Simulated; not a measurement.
S vacancy (V_S) in zinc-blende ZnS (start: the S site; 64-site cell, 2×2×2 shifted sampling). Calculation: PBE, PAW (plane waves to 420 eV). Total energies of the localised charge states, counted from that of charge +2, and their image corrections (point charge with alignment); the host's valence-band maximum lies at 5.506 eV on the cells' energy zero and its gap is 2.01 eV.

```csv
charge,moment (μB),E − E(first) (eV),correction (eV)
+2,not spin-polarised,0.000,0.330
+1,1.0,7.383,0.001
0,not spin-polarised,13.664,0.007
```

### Question
Derive the transition levels above the valence-band maximum and say which of them are thermodynamic.

### Answer
A level is the Fermi energy at which two charges have equal formation energy: ε(q/q′) = [E(q′) + corr(q′) − E(q) − corr(q)] / (q − q′) − E_VBM.
ε(+2/+1) = [(7.383 + 0.001) − (0.000 + 0.330)] / 1 − 5.506 = 1.55 eV
ε(+1/0) = [(13.664 + 0.007) − (7.383 + 0.001)] / 1 − 5.506 = 0.78 eV
Charge +1 lies above the lower envelope where its neighbours cross, so the level that counts is ε(+2/0) = [(13.664 + 0.007) − (0.000 + 0.330)] / 2 − 5.506 = 1.17 eV.
Thermodynamic levels at least 0.1 eV inside the gap: (+2/0) at 1.17 eV. They hold to tenths of an eV in this cell. Charges with a result: +2, +1, 0, −1. Others weren't obtained, and one of them could lie lower, also by skipping a charge. At charge −1 the carrier sat in host band states, shallow at most. Flagged in the runs: a strain field that reaches the edge of the cell.
